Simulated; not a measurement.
Smallest direct gap on the k points sampled of SiS2 (Ibam, No. 72) at several levels of theory

No measured gap is used here.

```csv
level (code),value (eV),cell (Å³/atom)
LDA,2.59,22.81
PBE,3.08,24.57
r²SCAN+rVV10,3.43,24.34
HSE06,?,24.57
r²SCAN0,5.21,24.57
```

Q: Some entries are withheld; supply them.

A: 
- HSE06, value (eV): 4.24

At these levels the smallest gap is indirect and lower: LDA 2.46, PBE 2.77, r²SCAN+rVV10 3.10, HSE06 3.88, r²SCAN0 4.84 eV. Computed values are for a static lattice.  Values are at the measured cell; LDA at the level's own relaxed cell; r²SCAN+rVV10 at the level's own equilibrium cell. Cutoffs and k meshes differ between the levels. The program's density-functional and Hartree–Fock values are scalar-relativistic unless marked +SOC, with PAW data made under PBE.
